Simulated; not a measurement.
AlP, response to strain

The reference is AlP in the zinc blende structure (space group F-43m, No. 216; a = 5.5073 Å). Axes: x, y, z lie along the cube axes.

Strains are applied to the cell and any free atomic positions relax; under biaxial strain the out-of-plane vector relaxes too; under stress the whole cell relaxes.

Levels (PAW, earlier PAW set): PBE (420 eV, spin-orbit coupling left out); PBEsol (420 eV, without spin-orbit coupling).

The base cell above is that of PBE; each level relaxes its own structures.

| case | shift of the gap caused by the change, PBE | shift of the gap caused by the change, PBEsol |
|---|---|---|
| biaxial strain +4.47 %, plane normal [110], relaxed out of plane | -0.27 eV | [?] |
| biaxial strain +3.69 %, plane normal [111], relaxed out of plane | -0.20 eV | [?] |
| uniaxial stress, 5 GPa compression along z | -0.61 eV | -0.66 eV |
| tensor shear ε_yz = +3.54 % | -0.54 eV | -0.55 eV |
| uniaxial stress, 8 GPa tension along x | -0.29 eV | -0.30 eV |

### Question
Complete the table.

### Answer

- biaxial strain +4.47 %, plane normal [110], relaxed out of plane, shift of the gap caused by the change, PBEsol: -0.30 eV
- biaxial strain +3.69 %, plane normal [111], relaxed out of plane, shift of the gap caused by the change, PBEsol: -0.23 eV

The two levels differ by at most about 0.05 eV. Near ties aside, they put the cases in the same order.

A biaxial case was relaxed in a doubled cell and then solved in the primitive one. Beyond what the load breaks, stability against distortions was not tested.
